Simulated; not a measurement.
# A computed series for BN: response to strain

Consider BN in the zinc blende structure (space group F-43m, No. 216).

```xyz
2
Lattice="0.0000 1.8026 1.8026 1.8026 0.0000 1.8026 1.8026 1.8026 0.0000" Properties=species:S:1:pos:R:3 pbc="T T T"
N      2.7038     2.7038     2.7038
B      0.0000     0.0000     0.0000
```

Cartesian axes are those of the cell as printed.

Strains are applied to the cell and any free atomic positions relax; under biaxial strain the out-of-plane vector relaxes too; under stress the whole cell relaxes.

All numbers come from PBEsol, PAW, 420 eV (no spin-orbit coupling), earlier PAW set.

Notes on the quantities. pressure: mean of the normal stresses, compression positive.

```tsv
variant	band gap	electron mass	smallest direct gap	gap character	pressure
base	4.29 eV	0.89 mₑ along k, 0.29 mₑ across (at X)	8.80 eV	indirect, Γ → X	-0.01 GPa
biaxial strain +0.69 %, plane normal [001], relaxed out of plane	4.10 eV	0.88 mₑ along k, 0.30 mₑ across (at M)	8.64 eV	indirect, Γ → M	-4.00 GPa
isotropic strain −5.06 %	4.45 eV	0.84 mₑ along k, 0.29 mₑ across (at X)	9.54 eV	indirect, Γ → X	79.55 GPa
isotropic strain −4.00 %	4.41 eV	0.85 mₑ along k, 0.29 mₑ across (at X)	9.38 eV	indirect, Γ → X	58.88 GPa
isotropic strain −1.83 %	4.35 eV	0.87 mₑ along k, 0.29 mₑ across (at X)	9.06 eV	indirect, Γ → X	23.58 GPa
uniaxial strain ε_xx = +3.43 %	3.96 eV	0.88 mₑ along k, 0.30 mₑ across (at X)	___	indirect, Γ → X	-12.21 GPa
uniaxial strain ε_yy = +3.11 %	3.99 eV	0.88 mₑ along k, 0.30 mₑ across (at X)	8.49 eV	indirect, Γ → X	-11.15 GPa
uniaxial strain ε_yy = +5.26 %	3.79 eV	0.87 mₑ along k, 0.30 mₑ across (at X)	8.26 eV	indirect, Γ → X	-17.96 GPa
uniaxial strain ε_zz = −0.90 %	4.14 eV	0.87 mₑ along k, 0.30 mₑ across (at M)	8.74 eV	indirect, Γ → M	___
uniaxial stress, 2 GPa tension along z	4.26 eV	0.89 mₑ along k, 0.29 mₑ across (at X)	8.78 eV	indirect, Γ → X	–
```

Complete the table.


- uniaxial strain ε_xx = +3.43 %, smallest direct gap: 8.46 eV
- uniaxial strain ε_zz = −0.90 %, pressure: 3.53 GPa

Effective masses come from finite differences of ±0.01 Å⁻¹. Along k means along the line from Γ to the band edge. Stability under load was not tested beyond the relaxation. Labels are those of the standard path for the cell's own space group: M in the tetragonally strained cells is the cubic X point along the tetragonal axis.
